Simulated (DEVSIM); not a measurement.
System: Pd/Ta2O5/p-InP capacitor, at 250 K.

```
layer (left to right)  material  thickness (nm)  Na (cm⁻³)
---------------------  --------  --------------  ---------
1                         Ta2O5            8.50          -
2                           InP            2700     5.5e16
```

Metal gate on the left, work function 5.2 eV. Fixed charge at the semiconductor interface -2.3e11 cm⁻² (in units of +e); no interface traps.

Constants are typed, rounded textbook-type inputs, not results; the design itself was drawn at random and stands for no fabricated device. Values at 300 K; Nc and Nv go as T^1.5, mobilities as T to minus their exponent, the gap by Varshni's rule with the affinity fixed.

| parameter | Ta2O5 | InP |
|---|---|---|
| gap (eV) | 4.4 | 1.344 |
| affinity (eV) | 3.3 | 4.38 |
| permittivity | 24 | 12.5 |
| Nc (cm⁻³) | - | 5.7e17 |
| Nv (cm⁻³) | - | 1.1e19 |
| Varshni α (eV/K) | - | 0.000363 |
| Varshni β (K) | - | 162 |

Simulated with DEVSIM: 1D Poisson equation in equilibrium, Boltzmann statistics, complete ionisation; no quantum confinement or tunnelling. Metal contacts follow the ideal Schottky-Mott rule: no Fermi-level pinning, no interface dipoles.

The Ta2O5 thickness was swept, all else fixed.

```csv
Ta2O5 thickness (μm),capacitance of the dielectric stack (μF/cm²)
0.0034,6.25
0.0047,4.52
0.006,3.54
0.0072,2.95
0.0085,2.50
0.01,2.13
```

From the first row to the last the capacitance of the dielectric stack goes from 6.25 to 2.13.
